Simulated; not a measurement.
Starting structure for CO on the 1x1 (111) surface of fcc Rh, one in a 1x1 cell, started at the site 'hollow Rh-Rh-Rh over Rh at depth 2.2 Å'.

```yaml
crystal:
  lattice:
    - [2.70822, 0.00000, 0.00000]
    - [-1.35411, 2.34539, 0.00000]
    - [0.00000, 0.00000, 26.00000]
  atoms:
    - { symbol: Rh, position: [0.33333, 0.66667, 0.37435] }
    - { symbol: Rh, position: [0.66667, 0.33333, 0.45810] }
    - { symbol: Rh, position: [0.00000, 0.00000, 0.54190] }
    - { symbol: Rh, position: [0.33333, 0.66667, 0.62565] }
    - { symbol: C, position: [0.00000, 0.00000, 0.71104] }
    - { symbol: O, position: [0.00000, 0.00000, 0.75527] }
```

Level of theory: PBE (plane waves to 420 eV, PAW).

Slab: 6 atoms, 6.5 Å thick at the start under the adsorbate (thin: gaps and levels are the slab's own); k 12x12x1, smearing 0.1 eV, dipole-corrected; 2 atoms held, the rest relaxed; start symmetry kept, larger cells not searched; no spin, no spin-orbit, no U, no dispersion correction. Held atoms (counted from 1): 1, 2.

**Question.** Which atoms move most when this structure relaxes, how far, and what energy is gained?

**Answer.** the energy falls by 1.46 eV. At the end it is bonded to 3 Rh. In PBE it is, or lies within 0.03 eV of, the lowest of the starts that converged. Moves over a fifth of the largest (Å, atoms counted from 1):

```csv
atom,Δx,Δy,Δz
C5,0.00,0.00,-0.62
O6,0.00,0.00,-0.60
Rh4,0.00,0.00,0.18
```

Path of the relaxation:

```
step  E − E_final (eV)  largest force component (eV/Å)
----  ----------------  ------------------------------
1                1.455                           1.270
2                0.852                           2.871
3                0.156                           2.377
5                0.027                           0.494
6                0.003                           0.175
7                0.000                           0.031
8                0.000                           0.000
```
